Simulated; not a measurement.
## Thickness series in GaP

The parent structure is GaP in the zinc blende structure (space group F-43m, No. 216).

```xyz
2
Lattice="0.0000 2.7532 2.7532 2.7532 0.0000 2.7532 2.7532 2.7532 0.0000" Properties=species:S:1:pos:R:3 pbc="T T T"
P      4.1298     4.1298     4.1298
Ga     0.0000     0.0000     0.0000
```

Cartesian axes are those of the cell as printed.

Free-standing slabs (2 atom(s) a layer) normal to [110] with 15 Å of vacuum; in-plane cell held at bulk.

The values are results of an electronic-structure code, PBE, PAW, cutoff 420 eV, no spin-orbit coupling, earlier PAW set, not measurements.

Notes on the quantities. layer's space group: with vacuum; excess energy per area of both faces: slab less bulk energy over the cell's area: twice a surface energy.

```json
[
 {"variant": "base", "band gap": "1.58 eV", "layer's space group": "–", "excess energy per area of both faces": "–"},
 {"variant": "1 layer", "band gap": "[?]", "layer's space group": "Pmm2 (No. 25)", "excess energy per area of both faces": "–"},
 {"variant": "2 layers", "band gap": "1.90 eV", "layer's space group": "Pmn2_1 (No. 31)", "excess energy per area of both faces": "1.14 J/m²"},
 {"variant": "3 layers", "band gap": "0.51 eV", "layer's space group": "Pmm2 (No. 25)", "excess energy per area of both faces": "[?]"},
 {"variant": "4 layers", "band gap": "1.30 eV", "layer's space group": "Pmn2_1 (No. 31)", "excess energy per area of both faces": "1.48 J/m²"},
 {"variant": "5 layers", "band gap": "1.05 eV", "layer's space group": "Pmm2 (No. 25)", "excess energy per area of both faces": "1.51 J/m²"},
 {"variant": "6 layers", "band gap": "[?]", "layer's space group": "Pmn2_1 (No. 31)", "excess energy per area of both faces": "1.50 J/m²"},
 {"variant": "7 layers", "band gap": "1.04 eV", "layer's space group": "Pmm2 (No. 25)", "excess energy per area of both faces": "1.51 J/m²"}
]
```

### Question
Fill in the withheld entries from the trend.

### Answer

- 1 layer, band gap: zero
- 3 layers, excess energy per area of both faces: 1.60 J/m²
- 6 layers, band gap: 1.19 eV

Slab and bulk use different k-meshes, which limits the precision of the excess energy. Stability against distortions was not tested. The final runs are not spin-polarised. The zero or small gap of GaP can change with the level of theory.
